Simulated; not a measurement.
SnO₂ under load (space group P4_2/mnm), the program with r2SCAN, rigid bands. Condition of this run: uniaxial stress along c of -2 GPa (compression positive) (the target of the relaxation). Band gap 1.64 eV, N_c = 2.53e18 cm⁻³ and N_v = 4.81e19 cm⁻³ at 300 K, conductivity masses along x (a = (4.76, 0.00, 0.00) Å; b = (0.00, 4.76, 0.00) Å; c = (0.00, 0.00, 3.23) Å) of 0.228 mₑ (electrons) and 1.48 mₑ (holes). Take k_BT = 0.02585 eV.

What thermal injection velocity √(2k_BT/πm) limits a ballistic channel along the direction named?

1.13e7 cm/s for electrons and 4.42e6 cm/s for holes, a ratio of √(m_h/m_e) = 2.55, for dilute carriers.

What built-in voltage has an abrupt junction with N_A = 1e17 and N_D = 1e17 cm⁻³, all dopants ionised?

V_bi = E_g/e − (k_BT/e) ln(N_c N_v/(N_A N_D)) = 1.64 − 0.02585 × 9.41 = 1.40 V, for the computed gap.

Find the intrinsic carrier density and the intrinsic Fermi level.

n_i = √(N_c N_v) exp(−E_g/2k_BT) = 1.10e19 × exp(−31.72) ≈ 2e5 cm⁻³. The level lies (k_BT/2) ln(N_v/N_c) = 38 meV from mid-gap (positive towards the conduction band). Each 0.1 eV added to the gap lowers n_i by a factor of 6.9.

Rigid bands with the computed gap, which r2SCAN puts well below the measured one: the real n_i is lower by many orders of magnitude, and the real V_bi is higher. Masses take one relaxation time for all states. Spin-orbit coupling is left out; where it splits the top of the valence band, N_v and the p-type Seebeck coefficient come out somewhat high without it. Geometry: cell and atoms relaxed with PBEsol.
